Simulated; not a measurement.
Take ZnO in the wurtzite structure (space group P6_3mc, No. 186; a = 3.280 Å, c = 5.293 Å) as the base.

(Cell as relaxed with PBE.)

Levels (PAW): PBE (420 eV, scalar-relativistic without spin-orbit coupling); r2SCAN (500 eV, no SOC).

Each level relaxes its own structure.

| base | PBE | r2SCAN |
|---|---|---|
| volume per atom | 12.33 Å³ | 11.81 Å³ |
| lattice parameter a | 3.280 Å | 3.235 Å |
| band gap | 0.74 eV | 1.24 eV |

It is then changed as follows: holes 7.0×10^21 cm⁻³, on a uniform background at fixed cell.

```json
[
 {"quantity": "gap between the host's bands", "PBE": "1.03 eV", "r2SCAN": "1.51 eV"},
 {"quantity": "shift of the gap caused by the change", "PBE": "+0.29 eV", "r2SCAN": "+0.27 eV"},
 {"quantity": "gap character", "PBE": "direct at Γ", "r2SCAN": "direct at Γ"}
]
```

PBE's gap between the host's bands lies 0.48 eV below r2SCAN's; the two agree on the gap character. Neither level is exact; r2SCAN is the comparison here, not a measurement.

Charged cell with a jellium background: band edges are those of the host's band count, energies are not comparable with the neutral cell, and many-body gap narrowing is missing. All runs are without spin polarisation; holes this dense in the O 2p bands may order magnetically, which would split the band edges and was not tested. No phonon test of stability was made.
